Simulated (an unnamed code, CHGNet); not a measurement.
For PbI₂ (R-3m, No. 166, 6 atoms in the cell; start mp-540789), the machine-learned potential CHGNet 0.3.0 (trained on PBE and PBE+U data) gives:

| Quantity | Result |
|---|---|
| equilibrium lattice constant a | 4.648 Å |
| c axis length | 47.594 Å |

Question: What does r²SCAN+rVV10 in the unnamed code (PAW) give for the same quantities?

Answer: 
- lattice constant a: 4.559 Å (falls by 1.9 %)
- lattice parameter c: 42.432 Å (shrinks by 11 %)

Changes are worked out from the printed values.

Unless a cell is named, each level is at its own relaxed cell (CHGNet 0.3.0 49.47, r²SCAN+rVV10 42.43 Å³/atom).

Levels without +SOC leave out spin–orbit coupling, which shifts energies and cells of such heavy elements.

Caveats: the stacking and the thickness of each layer are nearly the same at both levels, and the longer c comes from a wider gap between the layers (CHGNet 0.3.0, whose PBE training data lack long-range dispersion, which rVV10 adds); the relaxation could not lower the start's symmetry, so the cell can be a saddle point above a distorted one (CHGNet 0.3.0). The unnamed code's density-functional and Hartree–Fock values are scalar-relativistic unless marked +SOC, with PAW data made under PBE.

A start named mp-… is a Materials Project structure, which need not be a measured phase.

The unnamed code is a first-principles code.
